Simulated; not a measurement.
Step 1 of the relaxation of C vacancy in 6H silicon carbide, charge +2: positions (Å) and forces (eV/Å). Method: PBE, PAW (plane waves to 420 eV). Γ-point k-points, no spin polarisation. The relaxation began from host sites, with small random moves.

```
143
Lattice="9.2849 0.0000 0.0000 0.0000 10.7213 0.0000 0.0000 0.0000 15.1865" Properties=species:S:1:pos:R:3:forces:R:3 pbc="T T T"
Si    -0.0078     0.0072     7.5880    0.2614    0.0585   -0.0370
Si    -0.0058     0.0116    15.1273   -0.2515   -0.9741    1.9608
Si    -0.0369     1.8276     2.5337   -0.0286   -0.9259    0.9419
Si     0.0328     1.7952    12.6025   -0.8661   -0.8681   -1.4972
Si    -0.0060     3.5789     5.0581    0.2642   -0.1069    0.3199
Si    -0.0090     3.5807    10.1235    0.1020   -0.2734   -1.0470
Si     1.5507     0.8902     5.0508   -0.0863    0.0279    0.2434
Si     1.5405     0.8948    10.1265    0.0549    0.1845   -0.4630
Si     1.5474     2.6903     7.5987    0.0237   -0.1008   -0.4097
Si     1.5032     2.6635    15.2234    1.6035    1.2429    0.1596
Si     1.5440     4.4583     2.5230    0.0164    0.7330    0.4522
Si     1.5275     4.5225    12.6695    0.6411   -1.1455   -0.4350
C     -0.0214     0.0464     1.8997    0.4913   -0.1441   -0.8692
C     -0.0027     0.0156     9.5033    0.0438   -0.1164    0.0677
C     -0.0063     1.7865     4.4262    0.0218    0.1008   -0.1065
C      0.0017     3.5812     6.9650   -0.0756   -0.0850   -0.0922
C     -0.0249     3.5284    12.0028    0.5457    1.3455    1.3907
C      1.5537     0.8982     6.9641   -0.1382   -0.0634   -0.0861
C      1.5464     0.8613    12.0710    0.5529    1.0929    0.3223
C      1.4933     2.6728     1.9298    0.4478   -0.1750   -0.8246
C      1.5404     2.6943     9.4940    0.0213   -0.1583    0.5269
C      1.5546     4.4579     4.4341   -0.2085   -0.0114   -0.3715
C      1.5893     4.4981    14.5796   -2.1502   -1.0558   -0.6178
Si     0.0033     5.3683     7.5839    0.0406   -0.0545   -0.0613
Si    -0.0585     5.3427    15.1842    1.8977    0.7058    0.5982
Si     0.0021     7.1362     2.5237   -0.0879    0.2763    0.3730
Si     0.0080     7.1486    12.6481   -0.0875    0.2671   -0.1402
Si    -0.0067     8.9383     5.0564    0.1310   -0.2179    0.1446
Si    -0.0065     8.9463    10.1274    0.3028   -0.1564   -0.2687
Si     1.5483     6.2569     5.0511    0.1498   -0.0650    0.2192
Si     1.5442     6.2582    10.1162    0.1226    0.1273   -0.2008
Si     1.5420     8.0455     7.5845    0.1833   -0.0196    0.0724
Si     1.5407     8.0397    15.1799   -0.0800   -0.5586    0.5443
Si     1.5469     9.8292     2.5268    0.0902   -0.0174    0.1862
Si     1.5878     9.8415    12.6950   -0.8426   -0.9854   -1.2019
C      0.0061     5.3577     1.9035   -0.3731   -0.4008   -0.2020
C     -0.0089     5.3704     9.4982    0.1215   -0.0600    0.3018
C      0.0009     7.1352     4.4359   -0.0399    0.2018   -0.3263
C     -0.0087     7.1480    14.5524    0.0282   -0.0782   -0.1995
C      0.0069     8.9404     6.9621   -0.2995   -0.0342   -0.0886
C      0.0016     8.9470    12.0194    0.4191   -0.1449    0.5843
C      1.5563     6.2571     6.9575   -0.1846   -0.0789   -0.0014
C      1.5501     6.2652    12.0178   -0.1514    0.1563    0.1469
C      1.5561     8.0296     1.9023   -0.3202    0.2705   -0.3366
C      1.5507     8.0481     9.4892   -0.1855    0.1338    0.2790
C      1.5441     9.8162     4.4256   -0.0691    0.1733   -0.0797
C      1.5303     9.8820    14.5651   -0.1372   -0.4608   -0.4389
Si     3.0991    -0.0007     7.5977   -0.1749    0.1051   -0.3183
Si     3.0410    -0.0279    15.1964    1.8727    0.5944    0.6565
Si     3.0865     1.7803     2.5280    0.2030   -0.2177    0.2694
Si     3.1253     1.8080    12.7001   -0.2800   -0.1345   -0.9202
Si     3.0994     3.5793     5.0555    0.0350   -0.1756    0.1208
Si     3.0873     3.5832    10.1205    0.1909   -0.0984   -0.0675
Si     4.6471     0.8892     5.0518   -0.0853   -0.0375   -0.0209
Si     4.6358     0.9058    10.1226    0.1983   -0.0130    0.1086
Si     4.6367     2.6798     7.5963    0.2165    0.1888   -0.3233
Si     4.6377     2.6744    15.1773    0.4088    1.3106    1.5208
Si     4.6512     4.4591     2.5325   -0.2779    0.1409    0.1513
Si     4.6371     4.4658    12.6456   -0.0625    0.2167   -0.1171
C      3.1033    -0.0074     1.9066   -0.4093    0.0225   -0.1976
C      3.1014     0.0099     9.5036   -0.2939    0.1199    0.2300
C      3.0952     1.7780     4.4225   -0.0764    0.1780   -0.0818
C      3.1195     1.8029    14.6033   -1.7123   -1.0967   -0.8148
C      3.1001     3.5707     6.9527   -0.1158    0.1013    0.1862
C      3.0885     3.5725    12.0230   -0.3153    0.2744    0.3855
C      4.6406     0.8980     6.9500    0.0025   -0.0922    0.2037
C      4.6390     0.9009    12.0318    0.4605    0.2094    0.3265
C      4.6349     2.6733     1.9084   -0.0354   -0.0082   -0.3648
C      4.6475     2.6863     9.4907   -0.2472    0.0770    0.2770
C      4.6419     4.4701     4.4264    0.1961   -0.1513   -0.0586
C      4.6381     4.4601    14.5457    0.3186    0.1336   -0.0595
Si     3.0934     5.3614     7.5996    0.2258    0.0911   -0.2483
Si     3.1010     5.3627    15.1860    0.5823    0.0605    0.7012
Si     3.0935     7.1335     2.5263    0.1598    0.2701    0.3820
Si     3.1032     7.1455    12.6531   -0.0224    0.1013   -0.2801
Si     3.0950     8.9264     5.0653    0.0102    0.0523   -0.0561
Si     3.0916     8.9492    10.1245    0.0595   -0.3565   -0.2999
Si     4.6505     6.2534     5.0551   -0.1364    0.0354    0.2262
Si     4.6480     6.2675    10.1257   -0.1696   -0.1000   -0.1645
Si     4.6370     8.0526     7.5910    0.1654   -0.2357    0.0455
Si     4.6400     8.0429    15.1906    0.0357   -0.2903    0.2458
Si     4.6467     9.8248     2.5381   -0.0042   -0.1996    0.0923
Si     4.6454     9.8226    12.6574    0.0090    0.2382   -0.2306
C      3.0895     5.3571     1.9002    0.1808   -0.3584   -0.1436
C      3.0994     5.3710     9.5051   -0.1244   -0.0391    0.0480
C      3.1029     7.1447     4.4343   -0.1327   -0.0756   -0.2491
C      3.0993     7.1396    14.5467   -0.4000    0.5288   -0.1113
C      3.0976     8.9308     6.9651   -0.1561    0.1878   -0.0812
C      3.0970     8.9396    12.0151    0.0535    0.0629    0.6095
C      4.6478     6.2629     6.9591   -0.0996   -0.1251   -0.0194
C      4.6410     6.2672    12.0203    0.2127   -0.2127    0.2377
C      4.6368     8.0379     1.9014    0.0981   -0.1417   -0.0356
C      4.6415     8.0424     9.5012    0.0052    0.3469    0.0716
C      4.6433     9.8140     4.4289   -0.0803    0.2222   -0.0397
C      4.6421     9.8183    14.5559   -0.6495   -0.0238   -0.1161
Si     6.1810     0.0033     7.5907    0.2555    0.1196   -0.1792
Si     6.1576    -0.0416    15.2192    0.6874    0.2905   -0.2080
Si     6.1906     1.7797     2.5221   -0.6789   -0.4268    0.2738
Si     6.2321     1.8301    12.6436   -0.9330   -1.2066    0.1238
Si     6.1981     3.5750     5.0566   -0.2908    0.0359    0.1429
Si     6.1816     3.5793    10.1276    0.1504    0.0091   -0.4024
Si     7.7436     0.8860     5.0564   -0.1766    0.1579    0.0642
Si     7.7388     0.8912    10.1256   -0.0111    0.2144   -1.2638
Si     7.7296     2.6838     7.5872    0.2180    0.1342    0.0459
Si     7.7839     2.6578    15.1514   -1.5677    0.3047    1.0962
Si     7.7436     4.4568     2.5362   -0.1126    0.3221    0.0134
Si     7.7333     4.5087    12.6077   -0.2014   -1.0475    0.5500
C      6.1967    -0.0110     1.8984   -0.2380   -0.0853    0.3037
C      6.1846     0.0023     9.4979    0.0363    0.1893    0.2278
C      6.1905     1.7904     4.4279    0.2486   -0.1271   -0.2417
C      6.1811     1.7767    14.6103    1.1728   -0.6896   -1.7074
C      6.1959     3.5789     6.9526   -0.2286   -0.1415    0.0993
C      6.1910     3.5713    12.0289    0.0988    0.6925    0.0456
C      7.7391     0.9026     6.9536   -0.1711   -0.2061    0.0999
C      7.7369     0.8748    11.9688    0.4165    0.1543    2.4982
C      7.7069     2.6393     1.8631    0.9199    0.8185   -0.0704
C      7.7392     2.6870     9.5056   -0.1933   -0.0278    0.0545
C      7.7389     4.4635     4.4394   -0.0198   -0.0798   -0.4092
C      7.7768     4.4215    14.5622   -0.5558    0.1562   -1.1744
Si     6.1872     5.3607     7.5842    0.0746    0.1692    0.0915
Si     6.1904     5.3541    15.1936   -0.1943   -0.1831    0.1631
Si     6.1874     7.1348     2.5371   -0.0462    0.3597   -0.0242
Si     6.1968     7.1547    12.6519   -0.3210   -0.1574   -0.1302
Si     6.1819     8.9336     5.0550    0.2003   -0.0853    0.1406
Si     6.1948     8.9394    10.1168   -0.2274   -0.0941   -0.0021
Si     7.7343     6.2608     5.0569    0.1447   -0.0385    0.1148
Si     7.7320     6.2565    10.1183   -0.0323    0.1489   -0.2643
Si     7.7377     8.0373     7.5954    0.0073    0.2925   -0.1216
Si     7.7439     8.0360    15.1910    0.0935   -0.7241    0.4996
Si     7.7394     9.8226     2.5223   -0.2930   -0.0431    0.1759
Si     7.7305     9.7712    12.6656    0.2427    0.7751   -0.4991
C      6.1918     5.3597     1.9023    0.1609   -0.3450   -0.1328
C      6.1845     5.3740     9.5034    0.0948   -0.1783   -0.0086
C      6.1952     7.1403     4.4237   -0.0682    0.0854    0.0491
C      6.1938     7.1538    14.5528    0.2964   -0.0822   -0.1547
C      6.1860     8.9432     6.9621    0.1223   -0.1364   -0.0918
C      6.1860     8.9411    12.0318    0.0379   -0.2224   -0.0312
C      7.7455     6.2597     6.9582   -0.1798   -0.1356    0.0100
C      7.7401     6.2543    12.0168    0.1321    0.4414    0.1075
C      7.7309     8.0332     1.8981    0.2358   -0.0226   -0.0220
C      7.7373     8.0514     9.5062    0.0207   -0.0796    0.0016
C      7.7389     9.8223     4.4218   -0.0218    0.0527   -0.0823
C      7.7823     9.7958    14.5774   -1.0600    1.3939   -0.8809
```

The cell's energy here lies 1.80 eV above the relaxed end, reached after 5 steps.
